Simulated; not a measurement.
What uniaxial strain ε_zz = +0.46 % does to InP

Take InP in the zinc blende structure (space group F-43m, No. 216; a = 5.879 Å) as the base. Axes: x, y, z lie along the cube axes.

One thing is altered: the cell is stretched by 0.46 % along z with no lateral relaxation, atoms relaxed at fixed cell.

Calculations: plane-wave PAW DFT at the PBEsol level (unnamed code 420 eV), without spin-orbit coupling, earlier PAW set. k-mesh 10×10×10 (Γ-centred); smearing 0.05 eV (Fermi–Dirac).

```tsv
quantity	base	changed	shift
volume per atom	25.40 Å³	25.51 Å³	+0.117 Å³
space group	F-43m (No. 216)	I-4m2 (No. 119)	–
shortest interatomic distance	2.546 Å	2.549 Å	+0.0039 Å
energy relative to the base (free energy F)	0 meV/atom	+0.2 meV/atom	+0.2 meV/atom
pressure (mean of the normal stresses, compression positive)	0.00 GPa	-0.30 GPa	-0.30 GPa
band gap	0.57 eV	0.53 eV	-0.032 eV
gap character	direct at Γ	direct at Γ	–
electron mass	0.045 mₑ (at Γ)	0.044 mₑ (at Γ)	–
valence-band top at Γ (three highest levels, from the VBM)	0.00, 0.00, 0.00 eV	0.00, 0.00, -0.02 eV	–
valley order (the lowest conduction-band minima on the path, energy above the VBM, named in the base's zone)	Γ 0.57 eV; L along ⟨111⟩ 1.38 eV; X along ⟨100⟩ 1.65 eV	Γ 0.53 eV; L along [111] 1.36 eV; X along [010] 1.64 eV; X along [001] 1.67 eV	–
stress (xx, yy, zz, yz, xz, xy; compression positive)	–	(-0.24, -0.24, -0.43, 0.00, 0.00, 0.00) GPa	–
```

Masses are band curvatures over ±0.01 Å⁻¹ around the edge. No phonon test of stability was made. Labels are those of the standard path for the cell's own space group.
